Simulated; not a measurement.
# A computed series for LiCl: response to strain

Take LiCl in the rock salt structure (space group Fm-3m, No. 225; a = 5.064 Å) as the base.

Strains are applied to the cell and any free atomic positions relax.

All numbers come from PBEsol, no spin-orbit coupling.

Notes on the quantities. energy relative to the base: free energy F.

| change | energy relative to the base | gap character | electron mass | shortest interatomic distance |
|---|---|---|---|---|
| base | 0 meV/atom | direct at Γ | 0.46 mₑ (at Γ) | 2.532 Å |
| isotropic strain −2.00 % | +6.9 meV/atom | indirect, Γ → L | ? | 2.481 Å |
| isotropic strain −1.50 % | +3.8 meV/atom | conduction band edge at L | ? | 2.494 Å |
| isotropic strain −1.00 % | +1.7 meV/atom | direct at Γ | 0.46 mₑ (at Γ) | 2.507 Å |
| isotropic strain +0.50 % | +0.4 meV/atom | direct at Γ | 0.46 mₑ (at Γ) | 2.545 Å |
| isotropic strain +1.00 % | +1.5 meV/atom | direct at Γ | 0.46 mₑ (at Γ) | 2.557 Å |
| isotropic strain +1.50 % | +3.4 meV/atom | direct at Γ | 0.46 mₑ (at Γ) | 2.570 Å |
| isotropic strain +2.00 % | +6.0 meV/atom | direct at Γ | 0.46 mₑ (at Γ) | 2.583 Å |
| isotropic strain +2.50 % | +9.2 meV/atom | direct at Γ | 0.46 mₑ (at Γ) | 2.595 Å |
| isotropic strain +3.00 % | +13 meV/atom | direct at Γ | 0.46 mₑ (at Γ) | 2.608 Å |

Some entries are withheld; estimate them.


- isotropic strain −2.00 %, electron mass: 1.1 mₑ along k, 0.32 mₑ across (at L)
- isotropic strain −1.50 %, electron mass: 1.2 mₑ along k, 0.32 mₑ across (at L)

Masses are band curvatures over ±0.01 Å⁻¹ around the edge. Along k means along the line from Γ to the band edge. Whether these cells are dynamically stable was not tested.
